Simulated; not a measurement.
A periodic model of amorphous Si24O48W: The frame is taken from the quench, at a set temperature of 300 K (mean kinetic temperature of the stretch 343 K), run with the CHGNet potential and a short-range wall. O atoms were pushed apart under 1.9 Å during the dynamics, to hinder bonds among them. The volume is set by the preparation, not predicted. It is a model cell: composition and starting density were chosen by hand, and all elements were melted together. Formal charges leave 6 electrons over. Levels lie close to the Fermi energy in this frame, and no moments were tried. The stretch lasted under a few ps.

```
WO48Si24
1.0
   10.33591     0.00000     0.00000
    0.00000    10.33591     0.00000
    0.00000     0.00000    10.33591
Si O W
24 48 1
Cartesian
  8.23773   8.11054   2.88084
  6.39237   1.08074   0.81227
  5.13883   7.95347   6.79962
  4.83749   2.98025   7.27809
  8.91597   4.43503   5.38111
  1.33789   9.69619   8.85389
  0.87764   5.51592  10.03122
  2.88724   8.67327   0.96548
  6.50408   3.72748   9.75572
  2.62839   1.85449   7.66162
  9.13013   0.39483   2.20832
  3.23729  10.30623   3.70301
  6.37419   9.76158   4.54891
  0.10492   6.89485   4.45992
  4.75526   5.24335   2.97449
  5.89695   5.31751   5.79954
 10.13953   2.56071   7.22274
  2.25786   8.48739   6.02921
  5.60471   8.75598   9.72924
  3.85581   2.42479   2.17213
  6.82919   6.33496   0.86300
  1.98207   6.19996   2.26616
  8.64471   1.53322   4.87907
  3.40534   3.86966  10.05681
  2.97015   1.52006   3.26309
  1.65663   8.93773  10.20560
  9.58054   2.50353   8.71790
  7.95565   6.79370   1.96446
  4.82587   3.58316   2.79576
  6.83419   8.69494   3.38183
  3.18287   5.61776   3.21608
  7.47984   0.68527   1.98318
  2.91320   2.92588   0.93960
  6.52030  10.24748   9.94874
  9.09919   7.75731   4.21986
  1.10261   7.41457   5.62378
  2.01040   8.92198   7.57477
  9.91677   1.22645   1.10453
  6.29288   3.24848   8.10273
  8.54760   3.11443   4.46011
  7.11389   2.40702   0.13698
  3.59209   3.12534   8.52914
  3.72517   7.77776   6.10285
  2.46113   5.07011   9.61041
  9.08394   9.10751   1.89227
  7.16228   0.83158   4.77937
  4.84913  10.18440   4.08686
  4.03374   1.55949   6.85231
  5.51013   5.74004   4.34199
  2.19661   0.79986   8.83797
  7.49499   5.09143   5.80076
  4.92045   3.97429   5.99999
  4.97540   1.45299   1.41853
  1.02380   5.29149   1.34781
  2.34411   9.71443   4.93184
  4.35100   9.08949   0.37791
  2.69241   9.47857   2.41103
  5.63380   6.35825   7.01217
  9.43313   1.35423   6.29951
  6.15707   8.79342   5.86182
  9.74751   4.06689   6.78158
  5.17101   8.75503   8.18428
  5.44262   5.84837   1.62258
  9.49954   0.74400   3.73323
  0.97031   7.12810   3.10743
  4.99680   4.07741  10.25702
  7.28148   5.01978  10.32141
  9.91458   5.38420   4.59826
 10.12434  10.00186   8.67097
  6.45713   7.51340  10.18938
  1.41686   2.38746   6.83816
  2.89373   7.08610   1.23017
  8.88491   0.85578   9.66979
```

Computed with PBE, scalar-relativistic without spin-orbit coupling (plane waves to 420 eV, PAW). Sampling: the zone centre alone; Fermi-Dirac width 0.02 eV; no spin polarisation. One k-point is coarse where levels lie close to the Fermi energy, as here: forces can move by some tenths of an eV/Å on a denser mesh.

What static pressure (without the ions' kinetic part) does the frame have on this sampling and cutoff?

1.60 GPa

Give the DFT forces beside those of the CHGNet potential, and the mean absolute difference of the components.


| atom | Fx | Fy | Fz | Fx CHGNet | Fy CHGNet | Fz CHGNet |
|---|---|---|---|---|---|---|
| Si1 | 1.01 | -0.38 | -0.49 | 0.86 | -0.30 | -0.27 |
| Si2 | 2.16 | -0.83 | 1.05 | 1.00 | -0.77 | 1.17 |
| Si3 | 1.59 | -1.01 | -0.59 | 1.49 | -1.06 | -0.62 |
| Si4 | 1.96 | -0.06 | 0.60 | 1.46 | 0.02 | 0.51 |
| Si5 | -0.60 | -1.07 | 1.37 | -0.54 | -0.69 | 1.08 |
| Si6 | 0.06 | 1.22 | -1.67 | 0.27 | 0.75 | -1.67 |
| Si7 | -0.60 | -0.01 | -0.35 | -0.33 | -0.09 | -0.32 |
| Si8 | -0.49 | 1.12 | 0.49 | -0.49 | 1.03 | 0.66 |
| Si9 | -0.67 | -0.30 | -1.51 | -0.95 | -0.06 | -1.52 |
| Si10 | 0.97 | -1.74 | 2.46 | 1.00 | -1.53 | 2.17 |
| Si11 | -1.59 | 0.25 | -1.22 | -1.12 | -0.29 | -0.58 |
| Si12 | 1.23 | -0.51 | -0.01 | 1.16 | -0.56 | 0.07 |
| Si13 | -2.25 | -0.49 | -0.16 | -2.06 | -0.67 | 0.03 |
| Si14 | 0.34 | 0.81 | -0.51 | 0.33 | 0.59 | -0.36 |
| Si15 | 0.36 | -0.77 | 0.23 | 0.38 | -0.70 | 0.11 |
| Si16 | 0.66 | -1.07 | 1.27 | 0.55 | -0.90 | 1.19 |
| Si17 | -0.80 | -0.60 | -0.19 | -0.59 | -0.35 | -0.19 |
| Si18 | -0.10 | 0.27 | 0.27 | -0.02 | 0.15 | 0.14 |
| Si19 | -0.06 | 3.31 | 0.53 | -0.39 | 2.71 | 0.36 |
| Si20 | 0.99 | -1.46 | 0.72 | 0.68 | -1.19 | 0.96 |
| Si21 | -0.15 | -1.50 | 1.34 | -0.28 | -1.22 | 1.44 |
| Si22 | 0.55 | 0.73 | 0.03 | 0.51 | 0.67 | 0.22 |
| Si23 | 0.27 | -0.51 | -0.50 | -0.01 | -0.43 | -0.48 |
| Si24 | 1.12 | -0.17 | -0.58 | 0.72 | -0.06 | -0.49 |
| O25 | 0.66 | 1.46 | -0.53 | 0.66 | 1.44 | -0.58 |
| O26 | 1.35 | -0.65 | 2.12 | 1.15 | -0.48 | 1.84 |
| O27 | 0.20 | -1.28 | 1.30 | 0.52 | -0.30 | 0.29 |
| O28 | -0.57 | -0.75 | -0.76 | -0.47 | -0.72 | -0.65 |
| O29 | -0.70 | 0.76 | 0.51 | -0.57 | 0.68 | 0.48 |
| O30 | -0.17 | 0.80 | 0.39 | -0.13 | 0.77 | 0.24 |
| O31 | -0.47 | -0.52 | -0.20 | -0.47 | -0.45 | -0.21 |
| O32 | -0.89 | 0.48 | 0.43 | -0.55 | 0.65 | -0.47 |
| O33 | -0.75 | 0.44 | -0.12 | -0.72 | 0.24 | -0.17 |
| O34 | -0.51 | -0.92 | 0.16 | -0.42 | -0.60 | 0.15 |
| O35 | -0.44 | 0.52 | 0.29 | -0.50 | 0.57 | 0.17 |
| O36 | -0.25 | -0.05 | 0.50 | -0.16 | 0.01 | 0.51 |
| O37 | -0.47 | -0.01 | -0.28 | -0.39 | 0.10 | -0.14 |
| O38 | -0.28 | 0.08 | -1.01 | 0.19 | -0.04 | -0.59 |
| O39 | -0.82 | 0.30 | 0.86 | -0.81 | 0.03 | 1.00 |
| O40 | 0.19 | 0.13 | 0.55 | 0.23 | 0.02 | 0.55 |
| O41 | 0.21 | -0.20 | 0.01 | 0.27 | -0.25 | -0.19 |
| O42 | -1.31 | -0.95 | -1.17 | -0.79 | -0.74 | -1.29 |
| O43 | -1.22 | 0.00 | -0.62 | -1.25 | -0.02 | -0.52 |
| O44 | 0.02 | 0.18 | 0.01 | 0.15 | 0.17 | -0.06 |
| O45 | 0.45 | -0.12 | 0.63 | 0.42 | 0.17 | 0.45 |
| O46 | 0.02 | -0.49 | 0.90 | 0.15 | -0.29 | 0.72 |
| O47 | -0.91 | 0.05 | -0.39 | -0.85 | 0.17 | -0.36 |
| O48 | 0.43 | 0.58 | -0.37 | 0.61 | 0.76 | -0.10 |
| O49 | -0.62 | 0.82 | -2.61 | -0.64 | 0.77 | -2.48 |
| O50 | 0.67 | 0.85 | -0.55 | 0.40 | 0.74 | -0.44 |
| O51 | 0.47 | -0.08 | 0.06 | 0.48 | -0.24 | 0.14 |
| O52 | 0.00 | -0.15 | 0.68 | -0.04 | -0.23 | 0.76 |
| O53 | -1.04 | -0.29 | 0.16 | -0.65 | -0.30 | -0.01 |
| O54 | -0.18 | -0.79 | 0.15 | -0.28 | -0.88 | 0.17 |
| O55 | -0.25 | 0.09 | 0.76 | -0.27 | 0.09 | 0.75 |
| O56 | -0.11 | -0.39 | -0.39 | -0.04 | -0.33 | -0.37 |
| O57 | 0.34 | -0.91 | -1.61 | 0.32 | -0.90 | -1.64 |
| O58 | -0.34 | 1.39 | -0.02 | -0.33 | 1.31 | 0.02 |
| O59 | -0.35 | 0.73 | -0.18 | -0.22 | 0.71 | -0.02 |
| O60 | 0.67 | 0.43 | -0.16 | 0.65 | 0.42 | -0.15 |
| O61 | -0.71 | 0.28 | -1.59 | -0.64 | 0.20 | -1.44 |
| O62 | -0.23 | -0.17 | 0.96 | -0.19 | -0.01 | 1.01 |
| O63 | 0.30 | 0.89 | 1.13 | 0.33 | 0.89 | 0.95 |
| O64 | 0.48 | -0.09 | 0.51 | 0.50 | 0.05 | 0.34 |
| O65 | 0.33 | -0.32 | -0.01 | 0.33 | -0.23 | -0.18 |
| O66 | -0.67 | -0.02 | -0.04 | -0.46 | -0.08 | -0.12 |
| O67 | 1.12 | 0.67 | -0.34 | 1.08 | 0.37 | -0.46 |
| O68 | 0.78 | 0.26 | -0.53 | 0.70 | 0.09 | -0.50 |
| O69 | -0.64 | -0.19 | 0.13 | -0.09 | -0.55 | -0.17 |
| O70 | 0.46 | -0.05 | -0.47 | 0.50 | -0.10 | -0.42 |
| O71 | -0.83 | 0.74 | -0.48 | -1.01 | 0.60 | -0.35 |
| O72 | -0.34 | 0.30 | -0.11 | -0.19 | 0.27 | -0.16 |
| W73 | 0.95 | 0.96 | -1.28 | -0.15 | 0.40 | 0.10 |
(forces in eV/Å)
Mean absolute difference 0.161 eV/Å against an r.m.s. DFT component of 0.82 eV/Å.
